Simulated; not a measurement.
## Thickness series in MoTe2

Base system: MoTe2 in the 2H-MoS2 type structure (space group P6_3/mmc, No. 194; layered, stacked along the Cartesian z axis).

```
CELL_PARAMETERS angstrom
      3.49661     0.00000     0.00000
     -1.74831     3.02815     0.00000
      0.00000     0.00000    13.69583
ATOMIC_POSITIONS crystal
  Mo 0.33333 0.66667 0.75000
  Mo 0.66667 0.33333 0.25000
  Te 0.33333 0.66667 0.11732
  Te 0.66667 0.33333 0.61732
  Te 0.66667 0.33333 0.88268
  Te 0.33333 0.66667 0.38268
```

Free-standing slabs (3 atom(s) a layer) normal to the stacking axis with 15 Å of vacuum; in-plane cell relaxed.

Method: plane-wave PAW DFT at the PBE-D3(BJ) level (unnamed code 420 eV), no spin-orbit coupling.

Task: Only one of these has a direct gap. Which?
(A) 2 layers
(B) 3 layers
(C) 1 layer

Result: C, 1 layer. Computed: 2 layers: indirect, Γ → K–Γ (44 % along); 1 layer: direct at K; 3 layers: indirect, Γ → K–Γ (40 % along)

With Te present, leaving out spin-orbit coupling can change the band edges. Whether these cells are dynamically stable was not tested. The program warned that a D3 coordination switch lies within reach, so dispersion energies are less smooth here. Labels are those of the standard path for the cell's own space group.
